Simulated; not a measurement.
## Input and output of a self-consistent single point for K4Br2O (I4/mmm, 7 atoms in the cell) (unnamed code)

Level of theory: LDA (PW92), default PAW files made with PBE (plane waves; the unnamed code).

This input was run:

Unnamed-code input:
```yaml
crystal:
  lattice:
    - [-2.584116, 2.584116, 8.290994]
    - [2.584116, -2.584116, 8.290994]
    - [2.584116, 2.584116, -8.290994]
  atoms:
    - { symbol: K, position: [0.154850, 0.154850, 0.000000] }
    - { symbol: K, position: [0.845150, 0.845150, 0.000000] }
    - { symbol: K, position: [0.500000, 0.000000, 0.500000] }
    - { symbol: K, position: [0.000000, 0.500000, 0.500000] }
    - { symbol: Br, position: [0.355850, 0.355850, 0.000000] }
    - { symbol: Br, position: [0.644150, 0.644150, 0.000000] }
    - { symbol: O, position: [0.000000, 0.000000, 0.000000] }
basis:
  ecutwfc: 420.0
kpoints:
  mp_grid: { grid: [5, 5, 5] }
hamiltonian:
  xc: lda
  pseudopotentials: { kind: paw }
scf:
  occupations: { method: fixed }
output:
  forces: true
  eigenvalues: true
  stress: true
```

Log, with long lists cut:

```
WARN dft: RAYON_NUM_THREADS=1 ignored (pool sized by the plan → 1); use --threads N
basis.fft_grid_basis auto: the FFT boxes are laid along the combinations [[1, 0, 1], [0, 1, 1], [0, 0, 1]] of the cell's own vectors, 5.168, 5.168 and 9.061 Å …
Pseudopotentials: kind: paw
Pseudopotential: K, paw, valence charge 9
Pseudopotential: Br, paw, valence charge 7
Pseudopotential: O, paw, valence charge 6
Crystal: 7 atoms, lattice volume = 221.458 Å³
Basis set: ecut = 420 eV, 4339 PW (Γ), FFT grids on a1+a3, a2+a3, a3
Bands: 35, of which v1, the nominal top of the filled ones, is band 28 counted from 1 (27 counted from 0)
Symmetry: 16 space group operations
Space group: I4/mmm (ITA 139), of the structure as read, at distance tolerance 6.1e-5 Å
k-points: 18 of 125
PAW frozen core: K, regenerated for the run's functional, and the local potential with it
PAW frozen core: Br, regenerated for the run's functional, and the local potential with it
PAW frozen core: O, regenerated for the run's functional, and the local potential with it
Initial density: superposition of atomic densities (neutral atoms: chi_scale 0, normalization atom), corrected by the library's trained network
Initial wavefunctions: pseudopotential atomic-orbital guess
Eigensolver: davidson
Functional: x = slater, c = lda
SCF iter   1: F=—  HF=-11935.873939 eV  |F-HF|=—  |Δ(HF+E_count)|=         —  Δρ=9.55e-3  dr2=2.16e-1  ethr=1.77e-3  ⟨swp⟩=5.1  Hψ=2406  notcnv=0  defer=82
all-band conjugate gradients solve this SCF's bands
preconditioner: auto → Resta (q_TF=auto, 2.170 Å⁻¹)
SCF iter   2: F=—  HF=-11935.854333 eV  |F-HF|=—  |Δ(HF+E_count)|=   1.96e-2  Δρ=7.87e-3  dr2=1.11e-1  ethr=3.85e-4  ⟨swp⟩=2.0  Hψ=1212  notcnv=0  defer=85
SCF iter   3: F=—  HF=-11935.833272 eV  |F-HF|=—  |Δ(HF+E_count)|=   2.11e-2  Δρ=2.23e-3  dr2=7.82e-3  ethr=1.98e-4  ⟨swp⟩=2.0  Hψ=991  notcnv=0  defer=76
SCF iter   4: F=—  HF=-11935.831381 eV  |F-HF|=—  |Δ(HF+E_count)|=   1.89e-3  Δρ=3.00e-4  dr2=2.55e-4  ethr=1.40e-5  ⟨swp⟩=2.6  Hψ=986  notcnv=0  defer=90
SCF iter   5: F=—  HF=-11935.831407 eV  |F-HF|=—  |Δ(HF+E_count)|=   2.64e-5  Δρ=6.27e-5  dr2=9.23e-6  ethr=4.56e-7  ⟨swp⟩=2.1  Hψ=704  notcnv=0  defer=70
SCF iter   6: F=—  HF=-11935.831567 eV  |F-HF|=—  |Δ(HF+E_count)|=   1.61e-4  Δρ=1.70e-5  dr2=6.64e-7  ethr=1.65e-8  ⟨swp⟩=2.1  Hψ=864  notcnv=0  defer=54
SCF iter   7: F=-11935.831568 eV  HF=-11935.831568 eV  |F-HF|=4.27e-8  |Δ(HF+E_count)|=   6.64e-7  Δρ=3.17e-6  dr2=3.34e-8  ethr=1.79e-10  ⟨swp⟩=16.7  Hψ=4207  notcnv=0
SCF 1 converged in 7 iterations: F = -11935.831568 eV  dr2 = 3.34e-8
SCF converged after 7 iterations
Free energy (F): -11935.831568 eV
Harris-Foulkes:  -11935.831568 eV  (|F-HF|=4.27e-8)
Internal energy: -11935.831568 eV  (E = F + TS)
E sigma→0 (E₀):  -11935.831568 eV
Fermi energy:    3.773638 eV
--- Per-component energies (eV) ---
  E_band       = -485.058197
  E_kinetic    = 1456.651396
  E_local      = -3699.393159  (includes V_loc(G=0)·N_el)
  E_nonlocal   = 254.980108
  E_hartree    = 1321.956995
  E_xc         = -1128.207322
  E_vxc        = -958.843597  (∫ρ·V_xc dr)
  E_paw        = -7438.558753  (= ΣΔE_a)
  E_vpaw       = -182.371371  (= ΣTr[D̂ρ^β])
  E_aug_tail   = 0.002422  (compensation charges beyond the density's cutoff)
  E_ewald      = -2704.803199
  E_core_change = 1.539944  (= ΣΔE_core)
  E_smearing   = -0.000000  (= −TS)
  E_closure    = -0.000000  (closes the sum)
  Σ components = -11935.831568   (vs F -11935.831568, Δ=0.00e0)
--- Forces (eV/Å), atoms counted from 1 ---
  atom   1  K      0.00000000    -0.00000000    -0.15390276
  atom   2  K      0.00000000    -0.00000000     0.15390276
  atom   3  K      0.00000000     0.00000000     0.00000000
  atom   4  K      0.00000000     0.00000000     0.00000000
  atom   5  Br     0.00000000     0.00000000     0.05488707
  atom   6  Br     0.00000000     0.00000000    -0.05488707
  atom   7  O     -0.00000000     0.00000000     0.00000000
  max |Σ_I F_I| component: 9.02e-17 eV/Å
--- Stress (GPa, compression-positive) ---
       -1.895106       0.000000       0.000000
        0.000000      -1.895106       0.000000
       -0.000000      -0.000000      -2.189902
  P = ⅓ Tr σ = -1.9934 GPa (-19.934 kbar)
  The stress holds the Pulay correction. Without it, at fixed plane waves, as pw.x and ABINIT print it: P = -2.0787 GPa
--- Band table (eV; the first three rows and the last of 18) ---
  k-point 0: bands = ["-26.4330", "-26.4284", "-25.5817", "-25.5091", "-11.5278", "-11.5139", "-10.9840", "-10.2090", "-10.2090", "-10.2064", "-10.2064", "-10.0305", "-9.5323", "-9.4717", "-9.4717", "-9.3928", "-9.3705", "-9.0279", "-9.0279", [...]
  k-point 1: bands = ["-26.4318", "-26.4285", "-25.5688", "-25.5213", "-11.5381", "-11.5266", "-11.1832", "-10.2227", "-10.2059", "-10.1882", "-10.1857", "-10.0285", "-9.6829", "-9.4497", "-9.3980", "-9.3786", "-9.3584", "-8.9870", "-8.7276", [...]
  k-point 2: bands = ["-26.4299", "-26.4287", "-25.5477", "-25.5407", "-11.5622", "-11.4895", "-11.4364", "-10.2491", "-10.2174", "-10.2154", "-10.2042", "-10.0238", "-9.7377", "-9.5407", "-9.3953", "-9.3914", "-9.1985", "-8.8827", "-8.3352", [...]
  k-point 17: bands = ["-26.4305", "-26.4304", "-25.5746", "-25.5159", "-11.5361", "-11.5251", "-11.0697", "-10.2204", "-10.2014", "-10.1909", "-10.1885", "-10.0898", "-9.6052", "-9.4483", "-9.4123", "-9.3775", "-9.3665", "-9.0548", "-8.8303", [...]
```

The run converged in 7 iterations.

The starting cell comes from a database of computed structures (which also holds hypothetical and non-ambient phases and stackings), without a prior relaxation at this level. Its lattice was rescaled by up to half a per cent. The unnamed code's pressure includes its estimate of the finite-basis (Pulay) stress.
